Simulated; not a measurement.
SnS2: uniaxial stress, 0.5 GPa compression along x

Take SnS₂ in the CdI2 type structure (space group P-3m1, No. 164; a = 3.6694 Å, c = 5.8062 Å; layered, stacked along the Cartesian z axis) as the base. Axes: x lies along a and z along c of the hexagonal cell.

It is then changed as follows: uniaxial stress, 0.5 GPa compression along x, with the cell and atoms free to relax against it.

All numbers come from PBE-D3(BJ) (PAW; 420 eV plane waves; without spin-orbit coupling). Settings: 10×10×6 k-points, 0.05 eV Fermi–Dirac smearing.

The volume per atom falls by 0.043 Å³, from 22.57 Å³ to 22.52 Å³ and the space group becomes C2/m (No. 12) (base: P-3m1 (No. 164)). The energy is nearly the same and the band gap goes up by 0.01 eV to 1.28 eV. The gap character is indirect, Γ–C (13 % along) → k = (-1/2, 0, 1/3) in the run's primitive reciprocal basis and the smallest direct gap increases by 0.04 eV to 1.74 eV. The strain response (xx, yy, zz) comes out as (−0.43, +0.10, +0.15) %.

Final structure:

```yaml
crystal:
  lattice:
    - [3.65344, 0.00000, 0.00000]
    - [-1.82672, 3.18087, -0.00059]
    - [0.00000, -0.00107, 5.81477]
  atoms:
    - { symbol: Sn, position: [0.00000, 0.00000, 0.00000] }
    - { symbol: S, position: [0.33327, 0.66654, 0.25460] }
    - { symbol: S, position: [0.66673, 0.33346, 0.74540] }
```

Stability under load was not tested beyond the relaxation. Labels are those of the standard path for the cell's own space group.
